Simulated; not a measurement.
Cell and atoms of amorphous Si13O30H2 on silicon (001): The frame is taken from a snapshot of dynamics held at 1300 K (mean kinetic temperature of the stretch 1349 K), run with the CHGNet potential and a short-range wall. O atoms were pushed apart under 1.9 Å during the dynamics, to hinder bonds among them. The film was packed at a set density and make-up, and crystal atoms are held in the hot stages. The stretch lasted under a few ps.

```xyz
77
Lattice="7.7358 0.0000 0.0000 0.0000 7.7358 0.0000 0.0000 0.0000 22.5002" Properties=species:S:1:pos:R:3 pbc="T T T"
Si     2.0041     1.9786     0.4158
Si     2.4555     6.0242     0.4023
Si     6.3985     1.6645    22.4499
Si     5.5252     5.7924     0.2462
Si     1.9796     0.0482     1.6469
Si     2.1135     3.9447     1.6376
Si     5.9188     7.6688     1.5058
Si     5.8587     3.7184     1.5400
Si     0.0000     0.0000     3.0350
Si     0.0000     3.8679     3.0350
Si     3.8679     0.0000     3.0350
Si     3.8679     3.8679     3.0350
Si     0.0000     1.9339     4.4025
Si     0.0000     5.8018     4.4025
Si     3.8679     1.9339     4.4025
Si     3.8679     5.8018     4.4025
Si     1.9339     1.9339     5.7700
Si     1.9339     5.8018     5.7700
Si     5.8018     1.9339     5.7700
Si     5.8018     5.8018     5.7700
Si     1.9339     0.0000     7.1375
Si     1.9339     3.8679     7.1375
Si     5.8018     0.0000     7.1375
Si     5.8018     3.8679     7.1375
Si     0.0011     7.0300     8.4707
Si     7.5343     4.6918     8.3664
Si     3.4731     7.3847     8.4888
Si     3.8352     3.6209     8.3502
Si     7.6206     3.3108    10.0449
Si     7.5024     7.3790    10.7970
Si     3.2236     1.8138    10.0383
Si     3.5817     5.5936     9.9124
Si     6.3020     0.2322    17.7723
Si     1.2532     7.2170    16.3796
Si     3.3933     3.7703    16.6097
Si     5.4387     4.7752    14.4566
Si     1.0491     4.5024    15.0221
Si     2.1357     6.1066    12.4335
Si     3.5932     0.9316    16.6818
Si     2.3301     3.3814    19.3994
Si     3.6627     2.0447    20.9415
Si     5.3290     2.5445    12.2017
Si     5.0809     7.0793    12.5021
Si     1.6337     0.5338    19.1982
Si     0.5495     5.7432    20.6468
O      1.5710     5.3996    13.7132
O      4.3878     4.5959    15.6560
O      2.8432     0.6989    20.1929
O      2.5502     0.3111    15.3266
O      4.3083     2.3785    16.8881
O      1.8756     3.1560    15.7601
O      2.4247     5.0755    11.1216
O      4.9897     3.3575    13.6239
O      1.0520     5.5244    16.5022
O      7.4269     7.7324    16.5941
O      7.1296     4.6186    14.8460
O      2.9232     4.1782    18.0783
O      0.4764     1.6982    22.0485
O      1.4463     2.1313    18.7128
O      5.1591     2.1311    21.4703
O      3.9895     5.9501    22.2979
O      5.5343     6.0593    13.6770
O      4.8155     7.5771    16.8386
O      3.4788     6.9284    12.5555
O      3.8952     2.6203    11.2102
O      2.4101     0.0347    17.6635
O      1.2826     6.3235    21.9138
O      1.1010     4.6582    19.6531
O      5.3411     0.9793    12.7994
O      6.6437     2.8986    11.5733
O      6.8000     5.7981    21.7989
O      1.3133     1.9994    10.0660
O      0.9393     7.0302    12.0280
O      5.9882     6.8939    11.1960
O      0.5304     7.1479    19.5402
H      0.8243     1.1263    10.5934
H      7.1903     2.1361     9.4531
```

Computed with PBE, scalar-relativistic without spin-orbit coupling (plane waves to 420 eV, PAW). Sampling: a 2×2×1 Γ-centred mesh; Fermi-Dirac width 0.1 eV; no spin polarisation.

**Question.** What static pressure (without the ions' kinetic part) does the frame have on this sampling and cutoff?

**Answer.** -0.38 GPa

**Question.** Give the DFT forces beside those of the CHGNet potential, and the mean absolute difference of the components.

**Answer.** 
```
atom     Fx     Fy     Fz  Fx CHGNet  Fy CHGNet  Fz CHGNet
----  -----  -----  -----  ---------  ---------  ---------
Si1   -0.52   0.15  -1.78      -0.56      -0.10      -1.46
Si2    1.77  -1.95   2.66       0.70      -0.84       1.80
Si3    2.57   1.40   2.81       2.62       1.08       1.28
Si4    1.16  -1.40   2.67       1.23      -0.90       1.31
Si5    0.29   0.92   2.28       0.04       0.32       1.06
Si6   -1.76   0.46  -0.03      -1.06       0.25      -0.15
Si7   -0.58   0.25   0.95      -0.21       0.27       0.86
Si8    0.06  -0.01  -0.02       0.15      -0.13       0.06
Si9    0.25  -0.15  -0.52       0.19      -0.09      -0.21
Si10   0.40   0.36  -0.77       0.16       0.07      -0.51
Si11   0.76   0.51  -0.29       0.54       0.13      -0.20
Si12   1.59  -0.54   0.24       1.01      -0.20       0.13
Si13   0.18  -0.09  -0.23      -0.04       0.01      -0.05
Si14   0.04  -0.07  -0.04      -0.04       0.01      -0.07
Si15   0.00  -0.04   0.11       0.01      -0.05       0.02
Si16   0.24  -0.01  -0.21       0.03       0.02      -0.01
Si17  -0.54   0.07   0.03      -0.14       0.06       0.06
Si18   0.02  -0.01  -0.15       0.15      -0.04      -0.26
Si19   0.25   0.13   0.18       0.19      -0.12       0.08
Si20  -0.24   0.12  -0.15      -0.20       0.11      -0.21
Si21  -3.23   0.21  -1.94      -2.93       0.11      -2.10
Si22  -0.97   0.48  -0.26      -0.70       0.33      -0.21
Si23  -0.77  -0.80   1.17      -0.85      -0.46       0.80
Si24  -0.75  -0.21  -0.60      -0.46       0.00      -0.51
Si25  -0.13  -0.14  -0.92      -0.29       0.29      -0.28
Si26   1.55   1.23  -1.57       1.10       0.52      -1.10
Si27   3.58   0.84   2.66       3.86       0.62       2.11
Si28  -0.44   0.32   1.59      -0.26       0.08       1.02
Si29   0.38  -2.47   3.24       0.16      -0.96       2.35
Si30   1.80   1.33   0.59       1.52      -0.20      -0.07
Si31  -1.91  -0.16  -3.88      -1.24      -0.08      -2.19
Si32   0.30  -2.23  -0.03      -0.41      -1.58       0.04
Si33  -2.24   0.00  -0.29      -1.89      -0.15      -0.43
Si34   1.83  -0.58  -0.96       1.29      -0.71      -0.44
Si35  -1.52  -1.81  -1.28      -1.37      -1.73      -0.67
Si36   2.96  -6.45   0.48       3.27      -6.05       1.02
Si37  -1.94   1.38   1.97      -1.97       1.13       2.30
Si38   0.50  -1.52  -3.29       0.19      -1.65      -2.35
Si39  -0.42  -3.86  -2.45      -0.41      -3.44      -1.32
Si40  -1.39   1.24  -0.34      -0.85       1.25       0.03
Si41  -4.07  -0.26   0.95      -3.24      -0.18      -0.06
Si42  -5.52  -2.38   3.01      -4.90      -1.74       3.04
Si43  -0.29   3.13   0.82       0.10       2.68       0.73
Si44   0.71   1.22  -0.95       0.50       1.02      -1.53
Si45  -3.76   2.61   0.68      -2.80       1.63       0.33
O46    0.09  -2.81   3.55       0.43      -2.29       2.79
O47   -0.83   1.35   1.51      -0.69       1.29       0.90
O48    2.43  -0.53   1.38       2.02      -0.61       1.63
O49   -1.20  -0.16   2.69      -1.03      -0.11       2.49
O50   -1.57  -0.34  -0.34      -1.53      -0.14      -0.78
O51    1.33   2.98  -0.84       1.16       2.87      -1.05
O52   -0.05   0.82   0.10       0.33       0.96      -0.01
O53    0.57   1.68  -0.55       0.44       1.33      -0.68
O54    1.74   2.01  -2.15       1.89       1.82      -2.16
O55    1.97   0.16  -0.77       1.79       0.39      -0.82
O56   -0.55  -1.42   0.10      -0.99      -1.36      -0.15
O57    1.00   0.79   0.05       0.76       0.46       0.05
O58   -1.99   0.49   0.19      -1.80       0.46       0.81
O59   -0.96  -0.72   0.49      -0.99      -0.37       0.40
O60    1.17  -0.34  -1.71       1.21      -0.26      -0.83
O61   -1.40   0.08  -1.53      -0.79      -0.04      -1.21
O62    0.00   3.74  -1.74      -0.23       3.67      -1.85
O63    1.28   1.05   0.64       1.07       0.76       0.48
O64    0.73   0.82   0.20       0.78       0.79       0.24
O65    2.68   0.42   3.28       1.99       0.13       2.18
O66   -2.18  -0.01   1.41      -1.52       0.26       1.00
O67    0.59   0.16  -2.08       1.08       0.44      -0.88
O68    0.80  -2.14   0.54       0.42      -1.54       0.35
O69   -0.16  -0.87  -0.01      -0.25      -0.86       0.02
O70    5.09   2.63  -3.44       4.06       1.61      -2.89
O71    2.05  -0.67  -4.81       0.77      -0.64      -2.99
O72    2.58   1.28   1.21       1.70      -0.31       1.64
O73   -2.78   1.19  -1.51      -2.62       1.73      -1.56
O74    0.16  -1.25  -0.53      -0.20      -0.93      -0.28
O75   -0.04  -0.61   0.64      -0.05      -0.57       0.77
H76   -0.72   0.50  -0.39       0.48       0.97      -0.62
H77   -2.05  -1.47  -1.70      -1.88      -0.53      -1.02
```
(forces in eV/Å)
Mean absolute difference 0.357 eV/Å against an r.m.s. DFT component of 1.65 eV/Å.
